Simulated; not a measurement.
# Li on the 1x1 (10-10) surface of wurtzite ZnO (cut with top plane O + Zn), one in a 1x1 cell, started at the site 'bridge Zn-Zn (span 3.3 Å) #2'

Host crystal: wurtzite ZnO, with a band gap (PBE, scalar-relativistic without spin-orbit coupling).

All values below come from PBE (plane waves to 420 eV, PAW).

Set-up: 17 atoms, 9.4 Å thick at the start under the adsorbate (thin: gaps and levels are the slab's own); mesh 6x4x1; 0.01 eV smearing; dipole correction on; 8 atoms held, the rest relaxed; no symmetry held; spin-polarised, ending with about 0.1 μB a cell; orders that need a larger cell were not tried, no spin-orbit, no U, no dispersion correction. At the end it is bonded to 2 O + 3 Zn. In PBE it is, or lies within 0.03 eV of, the lowest of the starts that converged.

- adsorption energy against an atom of bcc Li = -0.62 eV
- gap of the slab = none: it is metallic, as the number of filled bands differs between k-points (the 0.11 eV between the highest filled and lowest empty level comes from the coarse k-mesh)
- highest filled level below the top vacuum level = 2.46 eV
- change of the step from the bottom to the top vacuum level, against the clean slab = -1.94 eV
- energy released by relaxation = 1.12 eV
- height of the binding atom over the mean of the host atoms within 0.3 Å of the top one = 1.198 Å
- magnetic moment of the cell = 0.08 μB (small, and dependent on the coarse k-mesh in this metallic slab)
- nearest host atoms of the binding atom = O at 1.98 Å, Zn at 2.42 Å, Zn at 2.87 Å
- largest move of a host atom = 0.43 Å
- note = in the relaxation the adsorbate left its starting site by 2.2 Å
- cost = about 17 core-minutes (a rough figure)

A negative adsorption energy means that the adsorbate is more stable on the surface than in its reference.
